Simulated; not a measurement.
**TiAl (1 0 1) on monoclinic HfO2 (1 0 0), half a monolayer of O at both interfaces (film strained to the substrate, started from cuts of the bulks and a machine-learned relaxation; slabs Hf12O24 and Ti8Al8O2, which can lie off the formulas)**

A periodic stack without vacuum, TiAl (1 0 1) on monoclinic HfO2 (1 0 0), half a monolayer of O at both interfaces (film strained to the substrate, started from cuts of the bulks and a machine-learned relaxation; slabs Hf12O24 and Ti8Al8O2, which can lie off the formulas): substrate slab Hf12O24, film Ti8Al8O2, surface cells [[0, 1], [-1, 0]] and [[2, 0], [0, 1]], film strained by -5.3 and +5.2 %, outermost planes O/O and AlTi/AlTi as cut, which need not be the usual terminations and can put a slab off its formula.

The start was prepared with a machine-learned potential, and the result is one local minimum, with the in-plane cell held and forces under 0.04 eV/Å; the film can end far from its bulk form.

Level of theory: PBE (plane waves to 420 eV, PAW). No spin–orbit coupling; the runs are not spin-polarised; PBE gaps are too small against experiment. Its k-point mesh 5×5×1, Fermi–Dirac width 0.05 eV.

* **interface area**: 27.9 Å²
* **period**: 25.66 Å
* **heights between the nearest atoms of the two slabs at the two interfaces**: 0.64 and 1.16 Å
* **Hf–Ti contacts across the interfaces within 1.22 times the sum of covalent radii**: 7, mean 3.39 Å
* **Al–Hf contacts across the interfaces within 1.22 times the sum of covalent radii**: 5, mean 3.21 Å
* **Hf–O contacts across the interfaces within 1.22 times the sum of covalent radii**: 3, mean 2.21 Å
* **O–Ti contacts across the interfaces within 1.22 times the sum of covalent radii**: 2, mean 1.96 Å
* **other contacts**: the list above is not complete; short Al–O bonds also join the outer oxygens of HfO2 to Al of the film at one of the interfaces

```yaml
crystal:
  lattice:
    - [5.35175, 0.00067, 0.09858]
    - [0.00180, 5.21030, -0.13356]
    - [0.93808, 1.07886, 25.66032]
  atoms:
    - { symbol: Hf, position: [0.36548, 0.42907, 0.15386] }
    - { symbol: Hf, position: [0.06218, 0.37820, 0.04797] }
    - { symbol: Hf, position: [0.56041, 0.90655, 0.04370] }
    - { symbol: Hf, position: [0.86275, 0.85869, 0.15338] }
    - { symbol: O, position: [0.54438, 0.72105, 0.11360] }
    - { symbol: O, position: [0.87427, 0.06418, 0.07970] }
    - { symbol: O, position: [0.37758, 0.22338, 0.08012] }
    - { symbol: O, position: [0.04584, 0.57020, 0.11539] }
    - { symbol: O, position: [0.59681, 0.14663, 0.18654] }
    - { symbol: O, position: [0.79138, 0.61054, 0.01669] }
    - { symbol: O, position: [0.29048, 0.69000, 0.01401] }
    - { symbol: O, position: [0.09685, 0.13409, 0.18643] }
    - { symbol: Hf, position: [0.15698, 0.41803, 0.35217] }
    - { symbol: Hf, position: [0.85685, 0.34702, 0.24301] }
    - { symbol: Hf, position: [0.35595, 0.92563, 0.24315] }
    - { symbol: Hf, position: [0.65783, 0.83884, 0.35223] }
    - { symbol: O, position: [0.34156, 0.70927, 0.31024] }
    - { symbol: O, position: [0.67445, 0.05240, 0.28253] }
    - { symbol: O, position: [0.17376, 0.21362, 0.28268] }
    - { symbol: O, position: [0.84145, 0.55393, 0.30985] }
    - { symbol: O, position: [0.38874, 0.13179, 0.38467] }
    - { symbol: O, position: [0.62684, 0.63159, 0.20733] }
    - { symbol: O, position: [0.12777, 0.64594, 0.20821] }
    - { symbol: O, position: [0.88639, 0.12245, 0.38551] }
    - { symbol: Hf, position: [0.95309, 0.38468, 0.54932] }
    - { symbol: Hf, position: [0.64711, 0.33525, 0.44268] }
    - { symbol: Hf, position: [0.14822, 0.90971, 0.44043] }
    - { symbol: Hf, position: [0.43345, 0.83376, 0.55004] }
    - { symbol: O, position: [0.13723, 0.68746, 0.50680] }
    - { symbol: O, position: [0.46418, 0.04056, 0.48012] }
    - { symbol: O, position: [0.96943, 0.20022, 0.47973] }
    - { symbol: O, position: [0.63998, 0.54231, 0.51204] }
    - { symbol: O, position: [0.17918, 0.10143, 0.58146] }
    - { symbol: O, position: [0.41647, 0.61587, 0.40590] }
    - { symbol: O, position: [0.91478, 0.63363, 0.40532] }
    - { symbol: O, position: [0.68520, 0.10880, 0.57612] }
    - { symbol: Ti, position: [0.43689, 0.56241, 0.66355] }
    - { symbol: Ti, position: [0.93478, 0.58009, 0.66577] }
    - { symbol: Al, position: [0.17823, 0.06984, 0.65250] }
    - { symbol: Al, position: [0.68122, 0.04102, 0.64651] }
    - { symbol: Ti, position: [0.40270, 0.19278, 0.74410] }
    - { symbol: Ti, position: [0.89983, 0.18708, 0.74370] }
    - { symbol: Al, position: [0.15653, 0.70263, 0.75238] }
    - { symbol: Al, position: [0.65346, 0.69672, 0.75345] }
    - { symbol: Ti, position: [0.38215, 0.88710, 0.83960] }
    - { symbol: Ti, position: [0.87852, 0.88099, 0.83982] }
    - { symbol: Al, position: [0.12757, 0.38077, 0.83762] }
    - { symbol: Al, position: [0.62602, 0.38179, 0.84167] }
    - { symbol: Ti, position: [0.34613, 0.59585, 0.93993] }
    - { symbol: Ti, position: [0.83183, 0.57483, 0.94175] }
    - { symbol: Al, position: [0.10215, 0.04440, 0.92245] }
    - { symbol: Al, position: [0.60555, 0.06764, 0.92657] }
    - { symbol: O, position: [0.19379, 0.58770, 0.60645] }
    - { symbol: O, position: [0.10752, 0.29760, 0.96866] }
```
